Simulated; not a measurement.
Start from CoPdO₂ (space group R-3m, No. 166; not spin-polarised; relaxed with 0.1 eV smearing).

```
CELL_PARAMETERS angstrom
      1.43117     0.82629     5.95101
     -1.43117     0.82629     5.95101
      0.00000    -1.65257     5.95101
ATOMIC_POSITIONS crystal
  Pd 0.00000 0.00000 0.00000
  Co 0.50000 0.50000 0.50000
  O  0.11286 0.11286 0.11286
  O  0.88714 0.88714 0.88714
```

Cartesian axes are those of the cell as printed.

Method: PBE, PAW, cutoff 420 eV, no SOC.

Before the change:

The volume per atom comes out as 10.56 Å³.

One thing is altered: uniaxial stress, 8 GPa tension along x; all other stress components relax to zero.

Question: How does this affect the secant Young's modulus along x?

Answer: The secant Young's modulus along x comes out as 220 GPa.

Question: Predict the new volume per atom.

Answer: The volume per atom goes up by 0.19 Å³ to 10.75 Å³.

Question: What does the calculation give for the energy relative to the base after the change?

Answer: The energy grows by 9.6 meV/atom.

Load acts through the strain it causes; cell and atoms are relaxed under it. Beyond what the load breaks, stability against distortions was not tested. Seeded moments were not kept for the base. No Hubbard U is applied and the magnetic state is the run's own (CoPdO2 not spin-polarised; CoPdO2 non-magnetic); small cells can't hold the antiferromagnetic order that many such compounds have, so gaps and moments can be off. The final runs are not spin-polarised. An odd electron count without spin: CoPdO2.
